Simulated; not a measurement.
Band structure of HfS₂ (P-3m1, 3 atoms in the cell).

```
CELL_PARAMETERS angstrom
      3.61709     0.00000     0.00000
     -1.80855     3.13250     0.00000
      0.00000     0.00000     6.01802
ATOMIC_POSITIONS crystal
  Hf 0.00000 0.00000 0.00000
  S  0.66667 0.33333 0.76395
  S  0.33333 0.66667 0.23605
```

Computed with PBE, PAW files (plane waves).

Settings: basis.ecutwfc = 420 eV; kpoints.mp_grid.grid = 7 7 4; hamiltonian.xc = pbe; hamiltonian.pseudopotentials = {kind: paw} (the program's default PAW files); scf.occupations.method = fixed; kpoints.band_path.npoints = 8.

The starting cell comes from a database of computed structures (which also holds hypothetical and non-ambient phases and stackings), without a prior relaxation at this level. Its lattice was rescaled by a random factor within 2.5 % of one. Spin-orbit coupling is off.

Problem. Predict the gap along the standard path and the places of the band edges.

Solution. The gap along the path is 1.16 eV, from a point between Γ and M to L; the smallest direct gap on it is 1.98 eV.

Levels in eV from the top of the valence band on the path, bands 16 to 22:
| point | 16 | 17 | 18 | 19 | 20 | 21 | 22 |
|---|---|---|---|---|---|---|---|
| Γ | -2.83 | -0.06 | -0.03 | -0.03 | 2.02 | 2.02 | 2.72 |
| M | -2.51 | -2.46 | -1.79 | -1.25 | 1.31 | 4.12 | 4.13 |
| K | -3.53 | -2.08 | -2.08 | -1.65 | 2.63 | 3.80 | 3.80 |
| A | -2.80 | -1.64 | -0.12 | -0.12 | 1.98 | 1.98 | 3.01 |
| L | -2.62 | -2.34 | -1.07 | -0.91 | 1.16 | 4.11 | 4.18 |
| H | -3.68 | -2.07 | -1.80 | -1.80 | 2.80 | 3.49 | 3.49 |

Keys are those of the program.
